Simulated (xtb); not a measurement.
xtb 6.7.1, GFN2-xTB: Zn(Cl)(NMe2)(dme) (C[N](C)[Zn]1([Cl])<-[O](C)CC[O]->1C), 27 atoms. The geometry is a generated start, not checked to be a minimum at this level.

```yaml
run_flags: --grad
method: GFN2-xTB
"--acc": 1 (default)
"--etemp (K)": 300 (default)
basis_functions: 66
valence_electrons: 66
```

```xyz
27

Zn     0.3132    -0.7502    -0.5817
Cl     2.0530    -0.2558    -1.8374
N     -1.1194    -1.9390    -0.4090
C     -2.0697    -1.6823     0.6471
C     -0.9149    -3.3615    -0.5754
H     -3.0149    -2.1875     0.4115
H     -1.7325    -2.0488     1.6310
H     -2.2613    -0.6134     0.7214
H     -0.5105    -3.8480     0.3272
H     -1.8767    -3.8364    -0.8067
H     -0.2330    -3.5446    -1.4049
C     -0.6560     1.8898    -2.1202
O     -0.4936     1.4032    -0.8013
C      0.3666     2.2091    -0.0189
C      0.4387     1.5736     1.3677
O      1.0884     0.3186     1.3575
C      2.4992     0.3916     1.4973
H     -1.3777     1.2357    -2.6039
H      0.2884     1.8605    -2.6708
H     -1.0378     2.9162    -2.0998
H     -0.0460     3.2253     0.0586
H      1.3620     2.2550    -0.4789
H     -0.5826     1.3727     1.6998
H      0.9342     2.2501     2.0726
H      2.9745     0.8748     0.6404
H      2.8526    -0.6348     1.5608
H      2.7560     0.9259     2.4161
```

Charge 0 and multiplicity 1 are set for this test and not shown to be the ground state.

One run each on 1 thread. Values of broydamp tried: 0.02, 0.05, 0.1, 0.2, 0.4 (default), 0.6, 0.8, 1.

Q: Predict the course of the SCC iterations along this series.

A: Fewest SCC iterations, within one of each other: 0.4 (default) with 14, 0.6 with 15, 0.8 with 15, 1 with 15. The count rises to 25 at 0.02. All converge to one solution.

```
broydamp       SCC iterations            end
-------------  --------------  -------------
0.02                       25  same solution
0.05                       22  same solution
0.1                        20  same solution
0.2                        17  same solution
0.4 (default)              14  same solution
0.6                        15  same solution
0.8                        15  same solution
1                          15  same solution
```
